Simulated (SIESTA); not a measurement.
A relaxation of cell and atoms of CaMg₆Ga (Amm2, 8 atoms in the cell) with SIESTA.

Method: GGA PBEsol, numerical atomic orbitals DZP, PseudoDojo PBEsol standard norm-conserving potentials (rewritten from UPF to PSML) (SIESTA).

```
CELL_PARAMETERS angstrom
      5.15244     0.00000     0.00000
      0.00000     3.18220     5.80398
      0.00000    -3.18220     5.80398
ATOMIC_POSITIONS crystal
  Ca 0.50000 0.17161 0.17161
  Mg 0.50000 0.66823 0.17181
  Mg 0.50000 0.17181 0.66823
  Mg 0.00000 0.82166 0.34118
  Mg 0.00000 0.34118 0.82166
  Mg 0.00000 0.33952 0.33952
  Mg 0.00000 0.82711 0.82711
  Ga 0.50000 0.65889 0.65889
```

Reference input (self-consistent single point, DFT, GGA PBEsol, numerical atomic orbitals DZP, PseudoDojo PBEsol standard norm-conserving potentials (rewritten from UPF to PSML)): XC.functional = GGA; XC.authors = PBEsol; potentials = PseudoDojo PBEsol standard; PAO.BasisSize = DZP; PAO.EnergyShift = 0.01 Ry; MeshCutoff = 350 Ry; kgrid.MonkhorstPack = 5 4 4; OccupationFunction = FD; ElectronicTemperature = 0.1 eV; MaxSCFIterations = 150; SCF.Mixer.Method = Pulay; SCF.Mixer.Weight = 0.25. This run's input differs from it in these lines:

```diff
@@ -48,2 +48,8 @@
 Diag.ParallelOverK           true
+MD.TypeOfRun                 CG
+MD.Steps                     40
+MD.MaxForceTol               0.02 eV/Ang
+MD.VariableCell              true
+MD.MaxStressTol              0.05 GPa
+Target.Pressure              2 GPa
 WriteForces                  true
```

The program printed (abridged):

```
        iscf     Eharris(eV)        E_KS(eV)     FreeEng(eV)     dDmax    Ef(eV) dHmax(eV)
   scf:    1   -12786.518468   -12803.421687   -12803.517964  1.631575 -3.079724  4.042949
   scf:    2   -12803.979770   -12803.744404   -12803.838213  0.065870 -3.103457  2.708437
   scf:    3   -12803.976829   -12803.870027   -12803.962990  0.067172 -3.135027  1.030229
   scf:    4   -12803.912254   -12803.893553   -12803.986585  0.044169 -3.159804  0.078446
   scf:    5   -12803.894526   -12803.894158   -12803.987145  0.004544 -3.162227  0.048791
   scf:    6   -12803.894214   -12803.894193   -12803.987201  0.002928 -3.162651  0.007544
   scf:    7   -12803.894167   -12803.894181   -12803.987205  0.000538 -3.162912  0.003904
   scf:    8   -12803.894177   -12803.894179   -12803.987205  0.000133 -3.162907  0.001216
   scf:    9   -12803.894177   -12803.894178   -12803.987205  0.000032 -3.162922  0.000531
SCF Convergence by DM+H criterion
max |DM_out - DM_in|         :     0.0000320673
max |H_out - H_in|      (eV) :     0.0005310741
SCF cycle converged after 9 iterations

Using DM_out to compute the final energy and forces

siesta: E_KS(eV) =           -12803.8942

siesta: E_KS - E_eggbox =    -12803.8942

siesta: Atomic forces (eV/Ang):
     1    0.000000    0.000000    0.027224
     2    0.000000    0.095818    0.001046
     3    0.000000   -0.095818    0.001046
     4   -0.000000   -0.089421   -0.190600
     5   -0.000000    0.089421   -0.190600
     6    0.000000    0.000000    0.225338
     7   -0.000000   -0.000000    0.027168
     8    0.000000   -0.000000    0.105038
   Tot   -0.000000    0.000000    0.005660
   Max    0.225338
   Res    0.084238    sqrt( Sum f_i^2 / 3N )
   Max    0.225338    constrained

   [... lines left out ...]
siesta: Pressure (static):         20.16363133  kBar
siesta: Pressure (total):         20.16363133  kBar
No target stress found, assuming hydrostatic MD.TargetPressure.
Target stress (kBar)
outcell: Cell volume (Ang**3)        :    190.1904
        iscf     Eharris(eV)        E_KS(eV)     FreeEng(eV)     dDmax    Ef(eV) dHmax(eV)
siesta: Pressure (static):         19.82942733  kBar
siesta: Pressure (total):         19.82942733  kBar
outcell: Cell volume (Ang**3)        :    190.1904
siesta: FreeEng =    -12804.027118
   [... lines left out ...]
siesta:    -0.012212   -0.000000   -0.000000
siesta:    -0.000000   -0.012597   -0.000000
siesta:    -0.000000   -0.000000   -0.012321

siesta: Cell volume =        190.190356 Ang**3

siesta: Pressure (static):
siesta:                Solid            Molecule  Units
siesta:           0.00013480          0.00013370  Ry/Bohr**3
siesta:           0.01237656          0.01227535  eV/Ang**3
siesta:          19.82942733         19.66727965  kBar
```

The run converged. 

Summary of the result:
Free energy E − TS: -12804.0271 eV
Fermi level (on the code's own zero): -3.17 eV
Pressure: 1.98 GPa
Largest force (vector length): 0.011 eV/Å
Final cell: a = 5.235 Å, b = c = 6.542 Å, α = 58.08°, β = γ = 90.00°
Final volume per atom: 23.77 Å³
Relaxation steps: 16

The starting cell comes from a database of computed structures (which also holds hypothetical and non-ambient phases and stackings), without a prior relaxation at this level. Values carry the incompleteness of an atom-centred basis.

Cost on one core of a shared machine: roughly 6 min.
